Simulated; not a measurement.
Worked example: self-consistent single point of Y (P1, 4 atoms in the cell) in the unnamed code.

Level of theory: PBE, PAW files (plane waves; the unnamed code).

The change in words: lattice scaled by 0.98. Reference geometry:
```yaml
crystal:
  lattice:
    - [3.62122, 0.00000, 0.00000]
    - [-1.81061, 3.13607, 0.00000]
    - [0.00000, 0.00000, 11.65131]
  atoms:
    - { symbol: Y, position: [0.00247, 0.98578, 0.00691] }
    - { symbol: Y, position: [0.01651, 0.01023, 0.50118] }
    - { symbol: Y, position: [0.32926, 0.65056, 0.23634] }
    - { symbol: Y, position: [0.65177, 0.35342, 0.75557] }
```

Reference input (self-consistent single point, DFT, PBE, plane waves, PAW files): kpoints.mp_grid.grid = 6 6 2; hamiltonian.xc = pbe; hamiltonian.pseudopotentials = {kind: paw} (the program's default PAW files); scf.occupations.method = fermi_dirac; scf.occupations.width = 0.1 eV. This run's input differs from it in these lines:

Unnamed-code input:
```diff
@@ -3,10 +3,10 @@
   lattice:
-    - [3.621222, 0.000000, 0.000000]
-    - [-1.810611, 3.136070, 0.000000]
-    - [0.000000, 0.000000, 11.651305]
+    - [3.548798, 0.000000, 0.000000]
+    - [-1.774399, 3.073349, 0.000000]
+    - [0.000000, 0.000000, 11.418279]
   atoms:
-    - { symbol: Y, position_ang: [0.034680, -0.044582, 0.080534] }
-    - { symbol: Y, position_ang: [0.041246, 0.032095, 5.839343] }
-    - { symbol: Y, position_ang: [0.014402, 2.040202, 2.753704] }
-    - { symbol: Y, position_ang: [1.720285, 1.108353, 8.803377] }
+    - { symbol: Y, position_ang: [0.033987, -0.043691, 0.078923] }
+    - { symbol: Y, position_ang: [0.040421, 0.031453, 5.722556] }
+    - { symbol: Y, position_ang: [0.014114, 1.999398, 2.698630] }
+    - { symbol: Y, position_ang: [1.685880, 1.086186, 8.627309] }
 kpoints:
```

The program printed (abridged):

```
SCF iter   1: F=—  HF=-15394.959518 eV  |F-HF|=—  |Δ(HF+E_count)|=         —  Δρ=1.73e-2  dr2=3.81e0  ethr=3.10e-3  ⟨swp⟩=4.7  Hψ=9256  notcnv=0
all-band conjugate gradients solve this SCF's bands
automatic band count: the SCF goes on with 32 bands, as 27 were too few: the levels above may hold too much charge
preconditioner: auto → Kerker (q_TF=auto, 2.294 Å⁻¹)
SCF iter   2: F=—  HF=-15394.767622 eV  |F-HF|=—  |Δ(HF+E_count)|=   1.92e-1  Δρ=9.05e-3  dr2=3.29e-1  ethr=3.10e-3  ⟨swp⟩=1.1  Hψ=1604  notcnv=0
   [... lines left out ...]
SCF iter   5: F=—  HF=-15394.716611 eV  |F-HF|=—  |Δ(HF+E_count)|=   1.45e-5  Δρ=1.61e-4  dr2=2.86e-4  ethr=1.98e-6  ⟨swp⟩=1.2  Hψ=1370  notcnv=0
SCF iter   6: F=—  HF=-15394.716601 eV  |F-HF|=—  |Δ(HF+E_count)|=   9.81e-6  Δρ=5.03e-5  dr2=6.87e-6  ethr=6.51e-7  ⟨swp⟩=1.0  Hψ=1280  notcnv=0
SCF iter   7: F=—  HF=-15394.716602 eV  |F-HF|=—  |Δ(HF+E_count)|=   9.61e-7  Δρ=1.31e-5  dr2=7.86e-7  ethr=1.56e-8  ⟨swp⟩=1.8  Hψ=1431  notcnv=0
SCF iter   8: F=-15394.716602 eV  HF=-15394.716602 eV  |F-HF|=4.08e-8  |Δ(HF+E_count)|=   2.21e-8  Δρ=4.34e-6  dr2=6.42e-8  ethr=2.27e-10  ⟨swp⟩=5.5  Hψ=4449  notcnv=0
SCF 1 converged in 8 iterations: F = -15394.716602 eV  dr2 = 6.42e-8
Free energy (F): -15394.716602 eV
Internal energy: -15394.526265 eV  (E = F + TS)
E sigma→0 (E₀):  -15394.621433 eV
Entropy (-TS):   -0.190337 eV (-47.584 meV/atom)
Fermi energy:    10.023768 eV
--- Forces (eV/Å), atoms counted from 1 ---
  atom   1  Y     -0.06158954     0.04087163    -0.59210200
  atom   2  Y     -0.07820647    -0.01750593    -0.13498668
  atom   3  Y      0.01949179     0.04073735     0.85515123
  atom   4  Y      0.12030473    -0.06410302    -0.12809206
--- Stress (GPa, compression-positive) ---
        1.735339       0.174650       0.080738
        0.174650       2.089641       0.020068
        0.080738       0.020068       2.386027
  P = ⅓ Tr σ = 2.0703 GPa (20.703 kbar)
  The stress holds the Pulay correction. Without it, at fixed plane waves, as pw.x and ABINIT print it: P = 2.0650 GPa
```

The run converged in 8 iterations. Against the reference run the free energy rises by 9.6 meV/atom, the pressure goes from -0.38 to 2.07 GPa and the largest force goes from 0.746 to 0.856 eV/Å.

The starting cell was generated: these elements placed on a structure prototype, without a prior relaxation; it need not be a known phase or ordering of this composition. Its atoms were displaced at random from the sites of space group no. 194. For this run, on top of that: lattice scaled by 0.98. The unnamed code's pressure includes its estimate of the finite-basis (Pulay) stress.
